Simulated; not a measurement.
For MgF2 (within 0.1 Å of P4₂/mnm, No. 136, 6 atoms in the cell; start mp-1072956), LDA (plane waves, PAW) gives:

- bulk modulus B0 = 112 GPa
- cohesive energy = 5.51 eV/atom
- band gap = 7.09 eV

What does r²SCAN (plane waves, PAW) give for the same quantities?


- bulk modulus: 105 GPa (shrinks by 6.2 %)
- cohesive energy: 4.99 eV/atom (falls by 0.52 eV/atom)
- band gap: 8.07 eV (rises by 0.98 eV)

Changes are worked out from the printed values.

Unless a cell is named, each level is at its own relaxed cell (LDA 10.42, r²SCAN 10.84 Å³/atom).

Density-functional gaps are differences of (generalised) Kohn–Sham levels.

Caveats: the bulk modulus is −V dP/dV from two relaxed cells at ±2 % in volume (LDA, r²SCAN); the relaxation could not lower the start's symmetry, so the cell can be a saddle point above a distorted one (LDA, r²SCAN). The program's density-functional and Hartree–Fock values are scalar-relativistic unless marked +SOC, with PAW data made under PBE.

A start named mp-… is a Materials Project structure, which need not be a measured phase.
